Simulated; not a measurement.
A periodic cell of SiC (zinc blende, 3C) whose third vector is tilted, so that it holds one planar fault; atoms relaxed along the normal.

```xyz
20
Lattice="4.3799 0.0000 0.0000 0.0000 3.0970 0.0000 0.0000 0.2581 15.4851" Properties=species:S:1:pos:R:3 pbc="T T T"
Si     0.0000     0.0000    14.7133
C      1.0950     0.0000     0.7704
Si     2.1899     1.5485     0.7719
C      3.2849     1.5485    14.7147
Si     0.0000     0.0000     2.3198
C      1.0950     0.0000     3.8695
Si     2.1899     1.5485     3.8697
C      3.2849     1.5485     2.3204
Si     0.0000     0.0000     5.4187
C      1.0950     0.0000     6.9680
Si     2.1899     1.5485     6.9680
C      3.2849     1.5485     5.4187
Si     0.0000     0.0000     8.5172
C      1.0950     0.0000    10.0664
Si     2.1899     1.5485    10.0664
C      3.2849     1.5485     8.5172
Si     0.0000     0.0000    11.6155
C      1.0950     0.0000    13.1647
Si     2.1899     1.5485    13.1653
C      3.2849     1.5485    11.6156
```

k-points: Γ-centred 6×8×2 mesh; occupations: Fermi-Dirac, 0.050 eV; spin polarisation not allowed. No spin-orbit coupling.

Problem. By how much is the crystal slipped, and what fault energy does PBE give against the unslipped cell?

Solution. On the {110} plane the upper crystal moved by 1/12 of 1/2<110>, a shift of (0.00, 0.26) Å; the fault energy is 242 mJ/m² at the held height of the stack.
